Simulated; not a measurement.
Consider interstitial H in Ta3N5 (Cmcm), charge state +1. These are PBE, PAW (plane waves to 420 eV) values and carry that method's errors.

Cell of 96 host sites held at the relaxed PBE lattice; the Γ point alone; Fermi-Dirac width 0.01 eV, spin-restricted; finite-size errors left in. No zero-point or tunnelling terms. Spin-orbit coupling is left out. The charge state is imposed; whether it is stable for some Fermi level was not computed. Sites that were not tried may lie lower.

Barriers: single points on a 2×2×2 k-point mesh shifted by half a step at the bands' geometries (they differ from the bands' own by up to 0.07 eV, and are uncertain by about as much).

The step: several atoms move together, H the farthest. Atoms about the jump, Cartesian Å from the middle of the jump, before and after:

| atom | x0 | y0 | z0 | x1 | y1 | z1 |
|---|---|---|---|---|---|---|
| H1 | -0.26 | 0.57 | 0.00 | 0.26 | -0.57 | 0.00 |
| N2 | 0.26 | -1.83 | -0.59 | 0.26 | -1.53 | -0.43 |
| N3 | -1.28 | 0.63 | -0.15 | -1.72 | 0.66 | -0.14 |
| Ta4 | -1.71 | -1.32 | -0.79 | -1.80 | -1.20 | -0.77 |
| Ta5 | 2.20 | -1.23 | -0.74 | 2.32 | -1.20 | -0.77 |
| N6 | 2.08 | 0.64 | -0.13 | 2.23 | 0.66 | -0.14 |
| N7 | -1.70 | -2.32 | 1.24 | -1.70 | -2.33 | 1.24 |
| N8 | -1.87 | -0.32 | -2.56 | -1.74 | -0.30 | -2.59 |
| Ta9 | -1.70 | 1.58 | -2.06 | -1.70 | 1.57 | -1.99 |
| Ta10 | 0.26 | -2.96 | 1.23 | 0.26 | -2.99 | 1.29 |
| Ta11 | -1.71 | 2.23 | 1.29 | -1.71 | 2.20 | 1.22 |
| N12 | 0.27 | 2.12 | -2.16 | 0.26 | 2.17 | -2.11 |
| N13 | -1.78 | 0.65 | 2.57 | -1.68 | 0.64 | 2.58 |
| N14 | 2.26 | -0.32 | -2.58 | 2.26 | -0.30 | -2.59 |
| N15 | 2.21 | -2.32 | 1.23 | 2.21 | -2.33 | 1.24 |
| N16 | 0.26 | 2.86 | 1.24 | 0.26 | 2.87 | 1.21 |
| N17 | 0.26 | -1.79 | 3.04 | 0.26 | -1.81 | 3.06 |
| Ta18 | 2.21 | 1.54 | -1.99 | 2.22 | 1.57 | -1.99 |
| N19 | -1.69 | -3.00 | -2.10 | -1.67 | -2.99 | -2.08 |
| Ta20 | -1.70 | -1.22 | 3.17 | -1.70 | -1.22 | 3.16 |
| N21 | 2.24 | 0.65 | 2.59 | 2.19 | 0.64 | 2.58 |
| Ta22 | 2.21 | 2.20 | 1.23 | 2.22 | 2.20 | 1.22 |
| N23 | -3.65 | -1.77 | -0.56 | -3.68 | -1.79 | -0.57 |
| Ta24 | 0.28 | -3.63 | -1.99 | 0.26 | -3.68 | -2.08 |
| N25 | -1.70 | 3.30 | -0.60 | -1.69 | 3.37 | -0.59 |

Q: Where do these atoms stand at the saddle point, and how high is it?

A: 
| atom | x | y | z |
|---|---|---|---|
| H1 | -0.22 | -0.29 | -0.15 |
| N2 | 0.24 | -1.52 | -0.43 |
| N3 | -1.29 | 0.61 | -0.16 |
| Ta4 | -1.84 | -1.29 | -0.83 |
| Ta5 | 2.22 | -1.18 | -0.73 |
| N6 | 2.28 | 0.68 | -0.14 |
| N7 | -1.73 | -2.34 | 1.25 |
| N8 | -1.91 | -0.30 | -2.59 |
| Ta9 | -1.67 | 1.57 | -2.00 |
| Ta10 | 0.25 | -2.94 | 1.24 |
| Ta11 | -1.65 | 2.15 | 1.22 |
| N12 | 0.29 | 2.18 | -2.14 |
| N13 | -1.77 | 0.62 | 2.56 |
| N14 | 2.19 | -0.30 | -2.58 |
| N15 | 2.20 | -2.33 | 1.24 |
| N16 | 0.28 | 2.89 | 1.21 |
| N17 | 0.25 | -1.80 | 3.05 |
| Ta18 | 2.23 | 1.57 | -1.99 |
| N19 | -1.69 | -2.97 | -2.06 |
| Ta20 | -1.72 | -1.25 | 3.16 |
| N21 | 2.19 | 0.65 | 2.58 |
| Ta22 | 2.24 | 2.21 | 1.22 |
| N23 | -3.70 | -1.78 | -0.55 |
| Ta24 | 0.27 | -3.66 | -2.05 |
| N25 | -1.68 | 3.30 | -0.60 |
It lies 1.12 eV above the start and 0.70 eV above the end. The saddle point's order was not checked.
